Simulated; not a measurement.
Consider the following.

```yaml
crystal:
  lattice:
    - [5.67439, 0.00000, 0.00000]
    - [2.83719, 4.91416, 0.00000]
    - [2.83719, -1.63805, 2.21417]
  atoms:
    - { symbol: Tl, position: [0.00000, 0.00000, 0.00000] }
    - { symbol: Br, position: [0.00000, 0.50000, 0.50000] }
```

No spin polarisation.

Calculations: PBEsol, PAW, 420 eV (no SOC). Settings: 9×9×9 k-points, 0.05 eV Fermi–Dirac smearing.

Question: Predict the band gap, in-plane stress and space group.

Answer: Band gap: 1.65 eV
Mean in-plane stress (compression positive): -1.0 GPa
Space group: R-3m (No. 166)

With Tl present, leaving out spin-orbit coupling can change the band edges. The cells carry an imposed strain or load. No phonon test of stability was made. The cell was made from TlBr in the CsCl type structure (space group Pm-3m, No. 221) by this change: biaxial strain +2.50 %, plane normal [111], relaxed out of plane.
